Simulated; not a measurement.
The starting structures come from a database of crystals and need not be the phases stable at ambient conditions.

Crystal: BaGaSiH (P3m1, not sure to be the ambient phase, 4 atoms a cell, 20.9 Å³ an atom); planes in its conventional cell.

Computed with r2SCAN (plane waves, PAW).

No gap correction and no spin-orbit coupling; mid-gap values are interpolated between computed energies.

```tsv
plane	area of the cell (Å²)	mid-gap κ (1/Å)	largest κ in the gap (1/Å)
(001)	15.8	0.18	0.19
(100)	22.6	(withheld)	(withheld)
```

The slowest decay depends on the direction. Supply the withheld values.


- (100), mid-gap κ (1/Å): 0.08
- (100), largest κ in the gap (1/Å): 0.08
